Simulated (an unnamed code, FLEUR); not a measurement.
An unnamed-code input for a self-consistent single point of RbCl (Fm-3m, 2 atoms in the cell) (DFT, PBE, plane waves, PAW files):

Unnamed-code input:
```yaml
crystal:
  lattice:
    - [0.00000000, 3.22764200, 3.22764200]
    - [3.22764200, 0.00000000, 3.22764200]
    - [3.22764200, 3.22764200, 0.00000000]
  atoms:
    - { symbol: Rb, position: [0.00000000, 0.00000000, 0.00000000] }
    - { symbol: Cl, position: [0.50000000, 0.50000000, 0.50000000] }
kpoints:
  mp_grid: { grid: [9, 9, 9] }
hamiltonian:
  xc: pbe
  pseudopotentials: { paw: { folder: ./paw }, kind: paw }
scf:
  occupations: { method: fermi_dirac, width: 0.01 }
output:
  forces: true
  eigenvalues: true
  stress: true
```

Q: Give the FLEUR input for the same structure, mesh, smearing and functional.

A: One input that does it (others would too):

Input of the input generator:

```
scf RbCl
&input film=f /
0.0000000000 3.2276420000 3.2276420000
3.2276420000 0.0000000000 3.2276420000
3.2276420000 3.2276420000 0.0000000000
1.8897261246
1.0 1.0 1.0

2
37 0.0000000000 0.0000000000 0.0000000000
17 0.5000000000 0.5000000000 0.5000000000

&comp jspins=1 /
&kpt div1=9 div2=9 div3=9 /
&end /
```

```xml
<?xml version="1.0" encoding="UTF-8" standalone="no"?>
<fleurInput fleurInputVersion="0.39">
   <comment>
      scf RbCl                                                                                            
   </comment>
   <calculationSetup>
      <cutoffs Kmax="4.0" Gmax="20.0" GmaxXC="20.0" numbands="0"/>
      <scfLoop itmax="60" minDistance="0.00001" maxIterBroyd="15" imix="Anderson" alpha="0.05" precondParam="0.0" spinf="2.0"/>
      <coreElectrons ctail="T" frcor="F" kcrel="0" coretail_lmax="0"/>
      <xcFunctional name="pbe" relativisticCorrections="F"/>
      <magnetism jspins="1"/>
      <soc l_soc="F" theta="0.0" phi="0.0" spav="F"/>
      <expertModes spex="0" secvar="F"/>
      <geometryOptimization l_f="T" forcealpha="1.0" forcemix="BFGS" epsdisp="0.00001" epsforce="0.00001"/>
      <ldaU l_linMix="F" mixParam="0.05" spinf="1.0"/>
   </calculationSetup>
   <cell>
      <bzIntegration valenceElectrons="16.0" mode="hist" fermiSmearingEnergy="0.00036749">
         <kPointListSelection listName="default-1"/>
         <!-- k-points included here -->
         <xi:include xmlns:xi="http://www.w3.org/2001/XInclude" href="kpts.xml"> </xi:include>
      </bzIntegration>
      <!-- symmetry operations included here -->
      <xi:include xmlns:xi="http://www.w3.org/2001/XInclude" href="sym.xml"> </xi:include>
      <bulkLattice scale="1.0">
         <bravaisMatrix>
            <row-1>    0.0000000000000000     6.0993594082561930     6.0993594082561930</row-1>
            <row-2>    6.0993594082561930     0.0000000000000000     6.0993594082561930</row-2>
            <row-3>    6.0993594082561930     6.0993594082561930     0.0000000000000000</row-3>
         </bravaisMatrix>
      </bulkLattice>
   </cell>
   <atomSpecies>
      <species name="Rubidium (Rb)" element="Rb" atomicNumber="37">
         <mtSphere radius="2.66" gridPoints="879" logIncrement="0.014"/>
         <atomicCutoffs lmax="7" lnonsphr="5"/>
         <electronConfig flipSpins="F">
            <coreConfig>(1s1/2) (2s1/2) (2p1/2) (2p3/2) (3s1/2) (3p1/2) (3p3/2) (3d3/2) (3d5/2)</coreConfig>
            <valenceConfig>(4s1/2) (4p1/2) (4p3/2) (5s1/2)</valenceConfig>
            <stateOccupation state="(5s1/2)" spinUp="0.5" spinDown="0.5"/>
         </electronConfig>
         <energyParameters s="5" p="4" d="4" f="4"/>
         <lo type="SCLO" l="0" n="4" eDeriv="0"/>
         <lo type="HELO" l="1" n="5" eDeriv="0"/>
         <lo type="HELO" l="1" n="5" eDeriv="1"/>
         <lo type="SCLO" l="2" n="4" eDeriv="2"/>
         <lo type="SCLO" l="3" n="4" eDeriv="2"/>
      </species>
      <species name="Chlorine (Cl)" element="Cl" atomicNumber="17">
         <mtSphere radius="2.66" gridPoints="879" logIncrement="0.014"/>
         <atomicCutoffs lmax="7" lnonsphr="5"/>
         <electronConfig flipSpins="F">
            <coreConfig>(1s1/2) (2s1/2) (2p1/2) (2p3/2)</coreConfig>
            <valenceConfig>(3s1/2) (3p1/2) (3p3/2)</valenceConfig>
            <stateOccupation state="(3p1/2)" spinUp="0.8333333333333" spinDown="0.8333333333333"/>
            <stateOccupation state="(3p3/2)" spinUp="1.6666666666667" spinDown="1.6666666666667"/>
         </electronConfig>
         <energyParameters s="3" p="3" d="3" f="4"/>
         <lo type="SCLO" l="0" n="3" eDeriv="2"/>
         <lo type="SCLO" l="1" n="3" eDeriv="2"/>
         <lo type="SCLO" l="2" n="3" eDeriv="2"/>
         <lo type="SCLO" l="3" n="4" eDeriv="2"/>
      </species>
   </atomSpecies>
   <atomGroups>
      <atomGroup species="Rubidium (Rb)">
         <relPos label="                   1">.0000000000 .0000000000 .0000000000</relPos>
         <force calculate="T" relaxXYZ="TTT"/>
      </atomGroup>
      <atomGroup species="Chlorine (Cl)">
         <relPos label="                   2">1.000/2.000 1.000/2.000 1.000/2.000</relPos>
         <force calculate="T" relaxXYZ="TTT"/>
      </atomGroup>
   </atomGroups>
   <output dos="F" band="F" slice="F">
      <checks vchk="F" cdinf="F"/>
      <bandDOS minEnergy="-.5*Htr" maxEnergy="0.5*Htr" sigma="0.015" storeEVData="T"/>
      <vacuumDOS vacdos="F" integ="F" star="F" nstars="0" locx1="0.0" locy1="0.0" locx2="0.0" locy2="0.0" nstm="0" tworkf="0.0"/>
      <unfoldingBand unfoldBand="F" supercellX="1" supercellY="1" supercellZ="1"/>
      <plotting iplot="0" polar="F">
         <plot TwoD="T" vec1="  1.0  0.0  0.0" vec2="  0.0  1.0  0.0" vec3="  0.0  0.0  1.0" zero="  0.0  0.0  0.0" file="plot"/>
      </plotting>
      <chargeDensitySlicing numkpt="0" minEigenval="0.0" maxEigenval="0.0" nnne="0" pallst="F"/>
      <specialOutput eonly="F"/>
      <magneticCircularDichroism mcd="F" energyLo="-10.0" energyUp="0.0"/>
   </output>
  <!-- We include the file relax.xml here to enable relaxations (see documentation) -->
  <xi:include xmlns:xi="http://www.w3.org/2001/XInclude" href="relax.xml"> <xi:fallback/> </xi:include>
</fleurInput>
```

Basis settings and potentials, where a program has them, do not carry over. This input uses DFT, PBE, all-electron FLAPW (FLEUR), scalar-relativistic valence. Both were run: gap on the mesh 5.193 eV in the unnamed code and 5.194 in FLEUR.

On the unnamed code: the starting cell comes from a database of computed structures (which also holds hypothetical and non-ambient phases and stackings), without a prior relaxation at this level. Its lattice was rescaled by a random factor within 2.5 % of one.

On FLEUR: the starting cell comes from a database of computed structures (which also holds hypothetical and non-ambient phases and stackings), without a prior relaxation at this level. Its lattice was rescaled by a random factor within 2.5 % of one. Values depend on the basis (sphere radii, cutoffs, local orbitals), which need not be converged.
